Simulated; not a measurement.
Start of a relaxation of (GaSb)4/(InAs)2 zinc blende (110) superlattice on GaSb (the substrate's cell is 0.3 % off cubic on its mesh, so the two in-plane strains differ):

```yaml
crystal:
  lattice:
    - [4.39963, 0.00000, 0.00000]
    - [0.00000, 6.20110, 0.00000]
    - [0.00000, 0.00000, 13.16282]
  atoms:
    - { symbol: Ga, position: [0.00000, 0.00000, 0.00000] }
    - { symbol: Sb, position: [0.50000, 0.25000, 0.00000] }
    - { symbol: Ga, position: [0.50000, 0.50000, 0.16712] }
    - { symbol: Sb, position: [0.00000, 0.75000, 0.16712] }
    - { symbol: Ga, position: [0.00000, 0.00000, 0.33425] }
    - { symbol: Sb, position: [0.50000, 0.25000, 0.33425] }
    - { symbol: Ga, position: [0.50000, 0.50000, 0.50137] }
    - { symbol: Sb, position: [0.00000, 0.75000, 0.50137] }
    - { symbol: In, position: [0.00000, 0.00000, 0.66781] }
    - { symbol: As, position: [0.50000, 0.25000, 0.66781] }
    - { symbol: In, position: [0.50000, 0.50000, 0.83356] }
    - { symbol: As, position: [0.00000, 0.75000, 0.83356] }
```

These are PBE (plane waves to 420 eV, PAW) values and carry that method's errors. Scalar-relativistic, without spin–orbit coupling. Its k-point mesh 7×5×3, Fermi–Dirac width 0.01 eV.

Held fixed: cell quantities a, b, angles; free forces relaxed under 0.02 eV/Å.

**Question.** What does it relax into, and how much energy is released?

**Answer.** The energy falls by 0.372 eV, and the end has space group Pmn2_1, which the start had and the run cannot lower.

```yaml
crystal:
  lattice:
    - [4.39963, 0.00000, 0.00000]
    - [0.00000, 6.20110, 0.00000]
    - [0.00000, 0.00000, 13.14281]
  atoms:
    - { symbol: Ga, position: [0.00000, 0.98905, 0.99754] }
    - { symbol: Sb, position: [0.50000, 0.23855, 0.00204] }
    - { symbol: Ga, position: [0.50000, 0.48740, 0.16924] }
    - { symbol: Sb, position: [0.00000, 0.73758, 0.16500] }
    - { symbol: Ga, position: [0.00000, 0.98740, 0.33213] }
    - { symbol: Sb, position: [0.50000, 0.23758, 0.33637] }
    - { symbol: Ga, position: [0.50000, 0.48905, 0.50383] }
    - { symbol: Sb, position: [0.00000, 0.73855, 0.49933] }
    - { symbol: In, position: [0.00000, 0.02422, 0.67096] }
    - { symbol: As, position: [0.50000, 0.27320, 0.66391] }
    - { symbol: In, position: [0.50000, 0.52422, 0.83041] }
    - { symbol: As, position: [0.00000, 0.77320, 0.83746] }
```
